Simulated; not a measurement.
## Do energy and pressure agree? Two volumes of CsPbCl3 (P4mm, 5 atoms in the cell)

```
CsPbCl3
1.0
    5.63805     0.00000     0.00000
    0.00000     5.63805     0.00000
    0.00000     0.00000     5.63805
Cs Pb Cl
1 1 3
Direct
  0.00000   0.00000   0.00887
  0.50000   0.50000   0.50000
  0.50000   0.00000   0.50000
  0.00000   0.50000   0.50000
  0.50000   0.50000   0.00000
```

Method: PBE (plane waves, PAW).

Settings: basis.ecutwfc = 1010 eV; kpoints.mp_grid.grid = 5 5 5; hamiltonian.xc = pbe; hamiltonian.pseudopotentials = {kind: paw} (the program's default PAW files); scf.occupations.method = fermi_dirac; scf.occupations.width = 0.05 eV. This cutoff ends a ladder whose last two steps agree within 1 meV/atom.

The second cell is the first with its lattice scaled by 0.98, at the same fractional positions.

The starting cell has typed, rounded lattice constants, without a prior relaxation at this level. Its lattice was rescaled by up to half a per cent. One atom was moved a little off its site on purpose. The program's pressure includes its estimate of the finite-basis (Pulay) stress.

| cell | volume (Å³/atom) | pressure (GPa) | F less the first cell's (meV/atom) |
|---|---|---|---|
| first | 35.8440 | 1.23 | 0.00 |
| second | 33.7361 | 3.12 | ? |

Task: Estimate the energy of the second cell from the pressures, and the bulk modulus between the two volumes.

Result: With P = −dF/dV, the trapezoid gives ΔF ≈ −(P₁ + P₂)/2 · ΔV = −(2.175 GPa) · (-2.1079 Å³) = 28.62 meV/atom (1 eV/Å³ = 160.22 GPa). The modulus at fixed fractional positions is B = −ΔP/Δln V = 31 GPa, a mean over the interval; zero pressure lies outside it, so this is not the modulus at equilibrium. P(V) is curved, so the trapezoid lies high by about |ΔV|³·B·(1 + B′)/(12·V̄²) = 0.63 meV/atom for an assumed B′ = 4, which leaves 27.99 meV/atom. The runs gave 28.00 meV/atom, a miss of 0.01 meV/atom. Cases were kept where this miss is small, so the page shows the method and is no test of it.

Left out of this page: 15 runs of the series outside the window shown, repeating another row's setting, or not comparable.

Keys are those of the program.
